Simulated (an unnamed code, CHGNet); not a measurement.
## AuI (P4₂/ncm, No. 138): properties by level of theory

```csv
level (code),lattice parameter a (Å),lattice parameter c (Å)
CHGNet-r²SCAN (CHGNet),4.272,17.775
PBE-D3(BJ) (unnamed code),4.267,13.801
PBE-D4 (unnamed code),4.259,13.798
r²SCAN (unnamed code),(withheld),14.408
```

Q: Complete the blanks.

A: 
- r²SCAN (unnamed code), lattice parameter a (Å): 4.382

The unnamed code's density-functional and Hartree–Fock values are scalar-relativistic unless marked +SOC, with PAW data made under PBE.

Static lattice: no zero-point or thermal effects.
